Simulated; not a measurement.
Given:

End structure of a constructed model of the (111)B surface of zinc-blende ZnS (in the relaxation 2 S–Zn bonds formed; like top atoms buckled by 0.9 Å), S-terminated, Zn trimer, 2x2 (bottom of the slab: 2 H on 4 bottom sites):

```
CELL_PARAMETERS angstrom
      7.69839     0.00000     0.00000
     -3.84919     6.66700     0.00000
      0.00000     0.00000    30.50000
ATOMIC_POSITIONS crystal
  Zn 0.34426 0.15574 0.31104
  Zn 0.83071 0.16936 0.34007
  Zn 0.33064 0.66929 0.34007
  Zn 0.84425 0.65575 0.31100
  S  0.17234 0.32766 0.34740
  S  0.66296 0.33723 0.34848
  S  0.16277 0.83704 0.34848
  S  0.67230 0.82770 0.34743
  Zn 0.16667 0.33333 0.42557
  Zn 0.66667 0.33333 0.42557
  Zn 0.16667 0.83333 0.42557
  Zn 0.66667 0.83333 0.42557
  S  0.00000 0.00000 0.45133
  S  0.50000 0.00000 0.45133
  S  0.00000 0.50000 0.45133
  S  0.50000 0.50000 0.45133
  Zn 0.99950 0.00246 0.52851
  Zn 0.50022 0.99978 0.52864
  Zn 0.00252 0.49748 0.52899
  Zn 0.49754 0.50050 0.52851
  S  0.33301 0.16699 0.55295
  S  0.83071 0.16412 0.55627
  S  0.33588 0.66929 0.55627
  S  0.83355 0.66645 0.55173
  Zn 0.33333 0.16667 0.62972
  Zn 0.83516 0.17617 0.63436
  Zn 0.32383 0.66484 0.63436
  Zn 0.84048 0.65952 0.62739
  S  0.16705 0.33295 0.65831
  S  0.66236 0.33795 0.65887
  S  0.16205 0.83764 0.65887
  S  0.67849 0.82151 0.66443
  H  0.33587 0.16413 0.26063
  H  0.83564 0.66436 0.26060
  Zn 0.24736 0.25264 0.74447
  Zn 0.98422 0.94930 0.71333
  Zn 0.55070 0.51578 0.71333
```

Set-up: 37 atoms, 14.0 Å thick at the start with caps and adatoms; mesh 3x3x1; 0.025 eV smearing; dipole correction on; 8 atoms held, the rest relaxed; symmetry of the start imposed; no spin, no spin-orbit, no U. It is one candidate, not shown to be the stable structure of the face.

**Question.** Give the gap of the slab on its k-mesh at the level the program with PBE.

**Answer.** 1.15 eV

**Question.** Estimate the highest filled level below the top vacuum level that PBE returns for this input.

**Answer.** 4.88 eV
